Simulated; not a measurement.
**TiO2, pressure series**

Consider TiO₂ in the rutile structure (space group P4_2/mnm, No. 136).

```xyz
6
Lattice="4.5973 0.0000 0.0000 0.0000 4.5973 0.0000 0.0000 0.0000 2.9543" Properties=species:S:1:pos:R:3 pbc="T T T"
Ti     0.0000     0.0000     0.0000
Ti     2.2987     2.2987     1.4771
O      1.4004     1.4004     0.0000
O      3.6991     0.8983     1.4771
O      0.8983     3.6991     1.4771
O      3.1969     3.1969     0.0000
```

Cell and atoms are relaxed at each pressure.

Method: r2SCAN, PAW, 500 eV (no spin-orbit coupling), earlier PAW set.

Notes on the quantities. electron mass: principal values.

```csv
case,electron mass,lattice parameter a,c/a ratio
base,"0.58, 1.2, 1.2 mₑ (at Γ)",4.597 Å,0.643
pressure −2 GPa,–,4.614 Å,0.641
pressure −1 GPa,"0.59, 1.1, 1.1 mₑ (at Γ)",4.606 Å,0.642
pressure 0.3 GPa,"0.58, 1.2, 1.2 mₑ (at Γ)",4.595 Å,0.643
pressure 0.7 GPa,"0.58, 1.2, 1.2 mₑ (at Γ)",4.592 Å,0.643
pressure 1.5 GPa,"0.58, 1.2, 1.2 mₑ (at Γ)",4.585 Å,0.644
pressure 3 GPa,"0.58, 1.1, 1.2 mₑ (at Γ)",4.574 Å,0.644
pressure 5 GPa,"0.57, 1.1, 1.1 mₑ (at Γ)",4.559 Å,…
pressure 7.5 GPa,"0.57, 1.1, 1.1 mₑ (at Γ)",4.542 Å,…
pressure 10 GPa,"0.56, 1.1, 1.1 mₑ (at Γ)",4.525 Å,…
```

What belongs in the blanks?


- pressure 5 GPa, c/a ratio: 0.645
- pressure 7.5 GPa, c/a ratio: 0.647
- pressure 10 GPa, c/a ratio: 0.648

The levels and masses belong to the bands next to the band gap. Load acts through the strain it causes; cell and atoms are relaxed under it. Effective masses come from finite differences of ±0.01 Å⁻¹. The two heavier electron masses lie in the plane and are equal by symmetry, so the split between 1.1 and 1.2 mₑ at 3 GPa is numerical noise and rounding. Stability against distortions was not tested. No other phases were tried under pressure. All final runs are without spin polarisation.
